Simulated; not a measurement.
Terminations of the (113) surface of silicon, measured from the surface '1 pair of surface atoms bonded, H on every dangling bond'. Atoms come from or go to: B: alpha boron, C: graphite, Cl: ½ Cl2(g), Ge: germanium, H: ½ H2(g), N: ½ N2(g), Si: silicon. ΔE is the energy of forming the row's surface from that one (negative: more stable at these reservoirs); the vacuum level's shift is aligned on the shared bottom. No zero-point or thermal terms. These are constructed structures in small cells; real faces may alloy, dewet or reconstruct in larger ones, and not all known structures of the face are among them. Slabs of about 17 Å, Fermi-Dirac smearing of 0.025 eV. Bottom of the slabs: built like the top, H on every dangling bond, free. Relaxed from the named starts with such symmetry as they have, on meshes of like density; energies extrapolated to zero smearing; spin only where a row says so; no spin-orbit coupling, no U. Brackets mark spin-polarised runs, whose order is one that fits the cell. Where a second, spin-polarised start was run, the lower counts. A dash marks a value that is undefined for that row (no clear gap, or no work function of a gapped slab) or was not read reliably on its mesh.

Calculation: PBE (plane waves to 420 eV, PAW).

```
surface                                                                                                                         atoms added per 1x1  ΔE per 1x1 (eV)  slab gap (eV)  shift of the vacuum level (eV)  work function (eV)
---------------------------------------------------------------------------------------------------------------------  ----------------------------  ---------------  -------------  ------------------------------  ------------------
1 pair of surface atoms bonded, C on one of 4 surface atoms, Cl on every dangling bond (1 C–Si bonds formed)           +0.5 C, +2 Cl, -2 H, -0.5 Si            -1.95           1.00                            1.08                   –
1 pair of surface atoms bonded, NH2 on every dangling bond (like top atoms buckled by 0.5 Å)                                             +2 H, +2 N            -2.19           1.01                           -1.17                   –
1 pair of surface atoms bonded, Ge on all atoms bonded under the surface atoms, no caps                                          +2 Ge, -2 H, -2 Si             1.71           0.62                            0.28                   –
1 pair of surface atoms bonded, Cl on 3 of 4 dangling bonds, none on a paired Si at depth 0.0 Å [spin, 1.0 μB a cell]                 +1.5 Cl, -2 H            -1.70           0.33                            0.96                   –
1 pair of surface atoms bonded, B on one of 4 surface atoms, no caps (1 B–Si bonds formed) [spin, 0.9 μB a cell]              +0.5 B, -2 H, -0.5 Si             1.96              –                            0.16                4.72
1 pair of surface atoms bonded, Ge on all surface atoms, H on every dangling bond                                                      +2 Ge, -2 Si       (withheld)           1.02                           -0.02                   –
1 pair of surface atoms bonded, H on every dangling bond                                                                                       none             0.00           1.01                            0.00                   –
1 pair of surface atoms bonded, one Cl, on a one-bond Si at depth 0.4 Å [spin, 1.0 μB a cell]                                         +0.5 Cl, -2 H             0.64           0.24                            0.59                   –
1 pair of surface atoms bonded, Ge on one of 4 surface atoms, H on every dangling bond                                             +0.5 Ge, -0.5 Si       (withheld)           1.02                            0.00                   –
1 pair of surface atoms bonded, Ge on one of 4 surface atoms, no caps                                                        +0.5 Ge, -2 H, -0.5 Si             1.51           0.55                            0.20                   –
1 pair of surface atoms bonded, B on one of 4 atoms under the surface, no caps [spin, 0.7 μB a cell]                          +0.5 B, -2 H, -0.5 Si             2.07              –                            0.11                4.80
1 pair of surface atoms bonded, Ge on the surface atoms and those under them, Cl on every dangling bond                   +2 Cl, +4 Ge, -2 H, -4 Si            -2.13     (withheld)                            1.62                   –
```

Q: Fill in the missing entries.

A: 
- 1 pair of surface atoms bonded, Ge on all surface atoms, H on every dangling bond, ΔE per 1x1 (eV): 0.28
- 1 pair of surface atoms bonded, Ge on one of 4 surface atoms, H on every dangling bond, ΔE per 1x1 (eV): 0.08
- 1 pair of surface atoms bonded, Ge on the surface atoms and those under them, Cl on every dangling bond, slab gap (eV): 0.87
